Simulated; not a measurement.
Consider the reaction energy. Reaction: AgCl (rock salt) + Cu (fcc) → CuCl (zinc blende) + Ag (fcc). Negative: the products are lower in energy.

CuCl (zinc blende, F-43m), 2 atoms in the cell; spin state with PBE: run without spin, k-point mesh 12×12×12 on the run's own vectors.
```
CuCl
1.0
    0.00000     2.71153     2.71153
    2.71153     0.00000     2.71153
    2.71153     2.71153     0.00000
Cl Cu
1 1
Direct
  0.25000   0.25000   0.25000
  0.00000   0.00000   0.00000
```

Ag (fcc, Fm-3m), 1 atom in the cell, k-point mesh 26×26×26 on the run's own vectors. Conventional cell: a = b = c = 4.1485 Å, α = β = γ = 90.00°.

AgCl (rock salt, Fm-3m), 2 atoms in the cell, k-point mesh 10×10×10 on the run's own vectors.
```cif
data_Ag4Cl4
_chemical_formula_sum 'Ag4 Cl4'
_space_group_name_H-M_alt 'Fm-3m'
_space_group_IT_number 225
_space_group_name_Hall '-F 4 2 3'
_cell_length_a 5.61341
_cell_length_b 5.61341
_cell_length_c 5.61341
_cell_angle_alpha 90.000
_cell_angle_beta 90.000
_cell_angle_gamma 90.000
loop_
_atom_site_label
_atom_site_type_symbol
_atom_site_symmetry_multiplicity
_atom_site_Wyckoff_symbol
_atom_site_fract_x
_atom_site_fract_y
_atom_site_fract_z
_atom_site_occupancy
Ag1 Ag 4 a 0.00000 0.00000 0.00000 1
Cl1 Cl 4 b 0.50000 0.50000 0.50000 1
```
(The calculation used a cell of 2 atoms; values per cell refer to that cell.)

Cu (fcc, Fm-3m), 1 atom in the cell; spin state with PBE: run without spin, k-point mesh 28×28×28 on the run's own vectors. Conventional cell: a = b = c = 3.629 Å, α = β = γ = 90.00°.

Plane-wave PAW calculations with the program, its PAW set soft_1, cutoff 420 eV. The structures are at rest with PBE; other levels are single points on them. HSE06 runs on coarser k-point meshes, mended by the PBE difference between the two meshes. Some cells are metallic or hold partly filled levels, where a hybrid on a coarse mesh is less sure. Neutral cells; Fermi-Dirac smearing of at most 0.10 eV in the solids, energies taken to zero width. The lattices are those relaxed with PBE, so at other levels the solids can be strained, which adds to the spread. A dispersion term (D3(BJ), or D4 for r2SCAN) was computed beside these levels and is taken off wherever the name lacks it. Space groups of crystals are read within 0.01 Å. Static lattices, no vibrational contributions. The d electrons get no Hubbard U.

Problem. Give the value at the level PBE.

Solution. 0.09 eV, for AgCl (rock salt) + Cu (fcc) → CuCl (zinc blende) + Ag (fcc).

Problem. List the value at the remaining levels and say how far they part.

Solution. 
| Method | value (eV) | less PBE |
|---|---|---|
| HSE06 | -0.11 | -0.20 |

The levels shown span 0.20 eV, from HSE06 (-0.11) to PBE (0.09). They disagree on the sign.
